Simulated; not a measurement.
Consider a (110) superlattice of 5 layers of InSb and 9 of CdSe (both in the zinc blende type), in-plane lattice that of CdSe; the cell holds In5Sb5Cd9Se9 (CdSe held in this type, which need not be the stable form).

Levels used, each named beside its values: PBE (plane waves to 420 eV, PAW); HSE06 (plane waves to 420 eV, PAW); HSE06 with spin-orbit coupling (plane waves to 420 eV, PAW). Geometries and values that name no level are of the first. Values not marked SOC have no spin–orbit coupling. Its k-point mesh 7×5×1, Fermi–Dirac width 0.01 eV. HSE06 ran on meshes of its own (4×3×1); its edges and gaps are taken over the mesh and over extra points off it, mostly where PBE has its edges.

Predict its period and gap.


| Property | Result |
|---|---|
| period | 32.10 Å |
| in-plane lattice vector | 4.382 Å |
| strain of bulk InSb held on this lattice, in plane and along the normal | -6.62 and -6.65 %, then +6.13 % |
| PBE gap of the superlattice over the mesh and listed points off it | under 0.05 eV |
| HSE06 gap of the superlattice over the mesh and listed points off it | under 0.05 eV |
| HSE06+SOC gap of the superlattice over the mesh and listed points off it | 0.06 eV |
